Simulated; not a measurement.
**Carrier doping in SnS**

The parent structure is SnS (space group Pnma, No. 62; a = 10.9116 Å, b = 3.9534 Å, c = 4.1121 Å).

Carriers are added at fixed cell with a uniform background; the Fermi–Dirac width is that of 300 K.

Computed with PBEsol-D3(BJ), no spin-orbit coupling.

Candidates:
(a) holes 7.0×10^21 cm⁻³
(b) holes 5.0×10^21 cm⁻³
(c) electrons 5.0×10^21 cm⁻³
(d) electrons 7.0×10^21 cm⁻³

Order them by largest internal atomic displacement, lowest first.

(b) holes 5.0×10^21 cm⁻³ (0.036 Å), (c) electrons 5.0×10^21 cm⁻³ (0.064 Å), (d) electrons 7.0×10^21 cm⁻³ (0.084 Å), (a) holes 7.0×10^21 cm⁻³ (0.955 Å)

The large value for (a) is a change of structure: its atoms relax from Pnma to Immm, while the other three cells stay Pnma.

Charged cell with a jellium background: band edges are those of the host's band count, energies are not comparable with the neutral cell, and many-body gap narrowing is missing. Whether these cells are dynamically stable was not tested. The final runs are not spin-polarised.
